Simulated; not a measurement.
Cell and atoms of amorphous Ti20O38:

```
CELL_PARAMETERS angstrom
      8.77227    -0.05457    -0.25157
     -0.05428     9.08858    -0.19694
     -0.25192    -0.19733     8.96101
ATOMIC_POSITIONS crystal
  Ti 0.36523 0.80691 0.19848
  Ti 0.27389 0.21917 0.61628
  Ti 0.66878 0.42463 0.92957
  Ti 0.36052 0.91084 0.79606
  Ti 0.13057 0.12547 0.23711
  Ti 0.95686 0.45599 0.16484
  Ti 0.98070 0.85945 0.05464
  Ti 0.47437 0.12654 0.01449
  Ti 0.05408 0.73874 0.35232
  Ti 0.60639 0.25110 0.39476
  Ti 0.98611 0.87872 0.66841
  Ti 0.34840 0.40666 0.12489
  Ti 0.81660 0.14177 0.08797
  Ti 0.93989 0.25619 0.78129
  Ti 0.74193 0.90862 0.35320
  Ti 0.63298 0.11130 0.69159
  Ti 0.88588 0.55209 0.53735
  Ti 0.60722 0.56074 0.30128
  Ti 0.28999 0.60965 0.55707
  Ti 0.59580 0.70161 0.68859
  O  0.00803 0.06865 0.03133
  O  0.72325 0.41918 0.44082
  O  0.66747 0.09034 0.93182
  O  0.64486 0.60261 0.86181
  O  0.87542 0.33276 0.97336
  O  0.41040 0.12045 0.79193
  O  0.94081 0.42493 0.67126
  O  0.98114 0.67637 0.14834
  O  0.52196 0.88221 0.30373
  O  0.18206 0.95139 0.68572
  O  0.27032 0.41764 0.58436
  O  0.75961 0.70003 0.36219
  O  0.18672 0.14516 0.43726
  O  0.15079 0.90460 0.21016
  O  0.80735 0.93469 0.16238
  O  0.79866 0.72231 0.64433
  O  0.62186 0.17015 0.19526
  O  0.95699 0.25020 0.24299
  O  0.55890 0.90367 0.70177
  O  0.38047 0.91462 0.00753
  O  0.47875 0.19937 0.54704
  O  0.47440 0.34844 0.97052
  O  0.51079 0.61633 0.51319
  O  0.14949 0.44759 0.09103
  O  0.72515 0.48053 0.14707
  O  0.26706 0.71152 0.36815
  O  0.45692 0.39157 0.30923
  O  0.13869 0.23517 0.77261
  O  0.87107 0.06298 0.71563
  O  0.00579 0.52031 0.36650
  O  0.07544 0.68877 0.57572
  O  0.29737 0.19527 0.14350
  O  0.68963 0.30258 0.75176
  O  0.99989 0.80827 0.86583
  O  0.44277 0.61903 0.15266
  O  0.70596 0.07836 0.47629
  O  0.36114 0.70394 0.73751
  O  0.94965 0.90534 0.44587
```

The numbers are results of PBE, scalar-relativistic without spin-orbit coupling (plane waves to 420 eV, PAW), not measurements. Neutral PBE cell, which sets geometry, pressure and energy: sampling: a 2×2×2 Γ-centred mesh; Fermi-Dirac width 0.01 eV; collinear spin, started from moments on atoms. The usual formal charges leave 4 electrons over, so the level spacing at the Fermi energy parts defect or band states and needn't be the band gap. In the spin-polarised cell the level spacing at the Fermi energy can part levels of unlike spin.

The cell was made by melting and quenching with the CHGNet potential and then relaxed with DFT. O atoms were pushed apart under 1.9 Å during the dynamics, to hinder bonds among them. The hot cell started wider than the set density and was brought back towards it in steps. It is the lowest in DFT energy of 2 quenches. It is a model cell: composition and starting density were chosen by hand, and all elements were melted together. No dispersion term was used. A short ab initio anneal came between quench and relaxation. Its density started from a set value of 3.64 and ended at 3.64 g/cm³. The simulated quench (nominally 240 K/ps over its main leg) is rapid and tends to freeze in more defects than a deposited or slowly cooled glass has. Values belong to this one cell and scatter from quench to quench. The volume was held where the preparation left it and the shape relaxed.

Problem. Give the pressure, the energy against reference phases and the spacing of the highest filled and lowest empty levels.

Solution. 
```json
{
  "Pressure on a 2×2×2 Γ-centred mesh": "1.96 GPa",
  "Largest force and stress component on that mesh (the relaxation ran on the zone centre alone)": "0.31 eV/Å and 2.1 GPa",
  "Energy relative to anatase TiO2 + Ti2O3 (R-3c) (lowest mix at this level among the phases computed, not always the ambient ones)": "0.114 eV/atom",
  "Level spacing at the Fermi energy on a 2×2×2 Γ-centred mesh (PBE)": "within the smearing (under twice its width)",
  "net_moment": "2.08 μB (unpaired spins of both signs, a broken-symmetry state)"
}
```

Problem. At PBE and the zone centre, how localised are the states just below and above the Fermi level (participation number: the atoms over which a state spreads)?

Solution. The highest filled state is spread over 13.8 atoms' worth, largest on Ti8, with weights by element (charge in smoothed Voronoi cells) Ti 0.80, O 0.20. The lowest empty state is spread over 14.2 atoms' worth, largest on Ti18, with weights by element (charge in smoothed Voronoi cells) Ti 0.80, O 0.20.

The spare electrons fill defect levels or the bottom of the conduction band, and the levels at the Fermi energy are partly filled.

Neighbours within Ti-Ti 3.12 Å, Ti-O 2.42 Å, O-O 1.58 Å count as bonded. Two cations that share two anions don't count as bonded, nor two that share one unless they lie closer than Ti-Ti 3.04 Å.

A PBE run started with 1 μB on atoms that lack a bond or may hold spare charge kept moments and lay lower, so the cell was relaxed again with them.
